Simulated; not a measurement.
zinc blende InSb, (001) cell, strained to CdTe (held in plane at the lattice of CdTe): strain -0.27 and -0.27 % in plane, +0.23 % along the normal after relaxing.

```
CELL_PARAMETERS angstrom
      4.67978     0.00000     0.00000
      0.00000     4.67978     0.00000
      0.00000     0.00000     6.65148
ATOMIC_POSITIONS crystal
  In 0.00000 0.00000 0.00000
  Sb 0.50000 0.00000 0.25000
  In 0.50000 0.50000 0.50000
  Sb 0.00000 0.50000 0.75000
```

Levels used, each named beside its values: PBE (plane waves to 420 eV, PAW); HSE06 (plane waves to 420 eV, PAW). Geometries and values that name no level are of the first. Spin–orbit coupling is left out; with elements this heavy it can move edges by tenths of an eV. Its k-point mesh 7×7×5, Fermi–Dirac width 0.01 eV. HSE06 ran on meshes of its own (4×4×3); its edges and gaps are taken over the mesh and over extra points off it, mostly where PBE has its edges.

All levels ran on one geometry.

| level | mesh | gap (eV) | valence edge over the mean potential (eV) | conduction edge (eV) |
|---|---|---|---|---|
| PBE | 7×7×5 | under 0.05 | – | – |
| HSE06 | 4×4×3 | under 0.05 | – | – |
